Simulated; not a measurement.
## KMgF3: response to strain

The reference is KMgF3 in the cubic perovskite structure (space group Pm-3m, No. 221; a = 4.0541 Å). Axes: x, y, z lie along the cube axes.

Strains are applied to the cell and any free atomic positions relax; under biaxial strain the out-of-plane vector relaxes too.

Computed with PBE, without spin-orbit coupling.

| change | band gap | shortest interatomic distance | out-of-plane strain |
|---|---|---|---|
| base | 6.96 eV | 3.831 bohr | – |
| biaxial strain −2.50 %, plane normal [111], relaxed out of plane | 7.19 eV | 3.788 bohr | +1.58 % |
| biaxial strain −2.00 %, plane normal [111], relaxed out of plane | 7.14 eV | 3.796 bohr | +1.25 % |
| biaxial strain −1.50 %, plane normal [111], relaxed out of plane | ? | 3.804 bohr | +0.93 % |
| biaxial strain −1.00 %, plane normal [111], relaxed out of plane | ? | 3.813 bohr | +0.61 % |
| biaxial strain −0.50 %, plane normal [111], relaxed out of plane | ? | ? | +0.30 % |

Question: Fill in the withheld entries from the trend.

Answer: 
- biaxial strain −1.50 %, plane normal [111], relaxed out of plane, band gap: 7.10 eV
- biaxial strain −1.00 %, plane normal [111], relaxed out of plane, band gap: 7.05 eV
- biaxial strain −0.50 %, plane normal [111], relaxed out of plane, band gap: 7.01 eV
- biaxial strain −0.50 %, plane normal [111], relaxed out of plane, shortest interatomic distance: 3.822 bohr

No phonon test of stability was made.
